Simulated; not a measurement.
Where the default PAW files enter, the runs use the earlier of the program's two default sets.

Given:

```xyz
12
Lattice="4.9927 0.0000 0.0000 0.0000 4.9927 0.0000 0.0000 0.0000 6.9339" Properties=species:S:1:pos:R:3 pbc="T T T"
Si     1.5045     1.5045     3.4670
Si     0.9918     4.0008     5.2004
Si     3.4882     3.4882     0.0000
Si     4.0008     0.9918     1.7335
O      0.5314     1.1913     2.2196
O      1.3050     3.0277     3.9531
O      4.4613     3.8014     5.6866
O      3.6876     1.9650     0.4861
O      3.0277     1.3050     2.9808
O      3.8014     4.4613     1.2473
O      1.9650     3.6876     6.4478
O      1.1913     0.5314     4.7143
```

Space group of this cell: P4_12_12. The cell is taken as given.

All values below come from r2SCAN (plane waves, PAW).

The current runs along the normal of the first two printed vectors; no spin-orbit coupling. Scaled by the factor s: all lengths (ions clamped). The meshes follow the cell: 6×6×6 and 6×6 across at s = 0.98, 6×6×6 and 6×6 across at s = 1.00, 6×6×4 and 6×6 across at s = 1.02.

```csv
s,mean pressure (GPa),slowest mid-gap decay constant κ (1/Å)
0.98,12.2,0.561
1.00,0.1,0.545
1.02,-9.2,?
```

**Question.** Take the slope of the slowest mid-gap decay constant κ against ln s from the two given rows, extrapolate to s = 1.02, and say what the run there gives.

**Answer.** Slope = (0.561 − 0.545) / ln 0.98 = -0.792 1/Å. The line gives 0.545 + (-0.792) × ln 1.02 = 0.529 1/Å. The run gives 0.528 1/Å, 0.001 1/Å under the line, 8 % of the predicted step.
